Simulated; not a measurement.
Electronic density of states of amorphous Si$_{20}$B$_{10}$N$_{30}$, density 2.40 g/cm³, on a 2×2×2 Γ-centred mesh with a Gaussian width of 0.1 eV; energies count from the Fermi level, whose place inside the gap is arbitrary. Cell and mesh are small, so fine structure isn't converged. The numbers are results of PBE, scalar-relativistic without spin-orbit coupling (plane waves to 420 eV, PAW), not measurements. Sampling: a 2×2×2 Γ-centred mesh; Fermi-Dirac width 0.02 eV; no spin polarisation. The usual formal charges leave 20 electrons over, so the level spacing at the Fermi energy parts defect or band states and needn't be the band gap. At PBE one filled and one empty level per cell stand apart from the bands below and above them, as defect or band-tail states do, so the spacing between these two isn't the distance between the bands.

A CHGNet melt-quench gave the starting glass, which DFT then relaxed. N atoms were pushed apart under 1.9 Å during the dynamics, to hinder bonds among them. The hot cell started wider than the set density and was brought back towards it in steps. It is the lowest in DFT energy of 2 quenches. It is a model cell: composition and starting density were chosen by hand, and all elements were melted together. No dispersion term was used. Its density started from a set value of 2.40 and ended at 2.40 g/cm³. The simulated quench (nominally 630 K/ps over its main leg) is rapid and tends to freeze in more defects than a deposited or slowly cooled glass has. A cell of this size samples the disorder only roughly. The volume was held where the preparation left it and the shape relaxed, at a PBE pressure of -3.7 GPa (tension). Stress components on the final sampling reach 3.9 GPa. On a 2×2×2 Γ-centred mesh force components of up to 0.23 eV/Å stay, since the relaxation ran on the zone centre alone.

(E - EF (eV), states/(eV atom)): (-12.00, 0.00); (-11.90, 0.00); (-11.80, 0.00); (-11.70, 0.00); (-11.60, 0.00); (-11.50, 0.00); (-11.40, 0.00); (-11.30, 0.00); (-11.20, 0.00); (-11.10, 0.00); (-11.00, 0.00); (-10.90, 0.00); (-10.80, 0.03); (-10.70, 0.12); (-10.60, 0.19); (-10.50, 0.24); (-10.40, 0.32); (-10.30, 0.31); (-10.20, 0.24); (-10.10, 0.27); (-10.00, 0.28); (-9.90, 0.26); (-9.80, 0.23); (-9.70, 0.26); (-9.60, 0.26); (-9.50, 0.30); (-9.40, 0.32); (-9.30, 0.23); (-9.20, 0.17); (-9.10, 0.21); (-9.00, 0.30); (-8.90, 0.31); (-8.80, 0.27); (-8.70, 0.23); (-8.60, 0.22); (-8.50, 0.27); (-8.40, 0.25); (-8.30, 0.24); (-8.20, 0.27); (-8.10, 0.30); (-8.00, 0.32); (-7.90, 0.28); (-7.80, 0.30); (-7.70, 0.36); (-7.60, 0.35); (-7.50, 0.30); (-7.40, 0.33); (-7.30, 0.33); (-7.20, 0.32); (-7.10, 0.34); (-7.00, 0.35); (-6.90, 0.32); (-6.80, 0.35); (-6.70, 0.35); (-6.60, 0.34); (-6.50, 0.36); (-6.40, 0.38); (-6.30, 0.35); (-6.20, 0.37); (-6.10, 0.37); (-6.00, 0.44); (-5.90, 0.45); (-5.80, 0.46); (-5.70, 0.48); (-5.60, 0.42); (-5.50, 0.41); (-5.40, 0.39); (-5.30, 0.40); (-5.20, 0.42); (-5.10, 0.41); (-5.00, 0.37); (-4.90, 0.39); (-4.80, 0.45); (-4.70, 0.46); (-4.60, 0.43); (-4.50, 0.42); (-4.40, 0.41); (-4.30, 0.37); (-4.20, 0.39); (-4.10, 0.39); (-4.00, 0.35); (-3.90, 0.33); (-3.80, 0.30); (-3.70, 0.27); (-3.60, 0.27); (-3.50, 0.34); (-3.40, 0.38); (-3.30, 0.42); (-3.20, 0.45); (-3.10, 0.37); (-3.00, 0.34); (-2.90, 0.35); (-2.80, 0.43); (-2.70, 0.48); (-2.60, 0.43); (-2.50, 0.40); (-2.40, 0.50); (-2.30, 0.51); (-2.20, 0.42); (-2.10, 0.34); (-2.00, 0.40); (-1.90, 0.39); (-1.80, 0.30); (-1.70, 0.35); (-1.60, 0.36); (-1.50, 0.24); (-1.40, 0.18); (-1.30, 0.22); (-1.20, 0.26); (-1.10, 0.26); (-1.00, 0.19); (-0.90, 0.08); (-0.80, 0.02); (-0.70, 0.00); (-0.60, 0.00); (-0.50, 0.03); (-0.40, 0.14); (-0.30, 0.14); (-0.20, 0.03); (-0.10, 0.00); (0.00, 0.00); (0.10, 0.00); (0.20, 0.03); (0.30, 0.14); (0.40, 0.13); (0.50, 0.03); (0.60, 0.00); (0.70, 0.00); (0.80, 0.00); (0.90, 0.00); (1.00, 0.02); (1.10, 0.13); (1.20, 0.22); (1.30, 0.24); (1.40, 0.25); (1.50, 0.20); (1.60, 0.17); (1.70, 0.13); (1.80, 0.14); (1.90, 0.18); (2.00, 0.18); (2.10, 0.23); (2.20, 0.28); (2.30, 0.22); (2.40, 0.24); (2.50, 0.27); (2.60, 0.26); (2.70, 0.21); (2.80, 0.23); (2.90, 0.28); (3.00, 0.26); (3.10, 0.25); (3.20, 0.27); (3.30, 0.29); (3.40, 0.30); (3.50, 0.27); (3.60, 0.29); (3.70, 0.32); (3.80, 0.32); (3.90, 0.26)

The level spacing at the Fermi energy on this mesh is 0.65 eV; the broadening fills part of it in the curve.
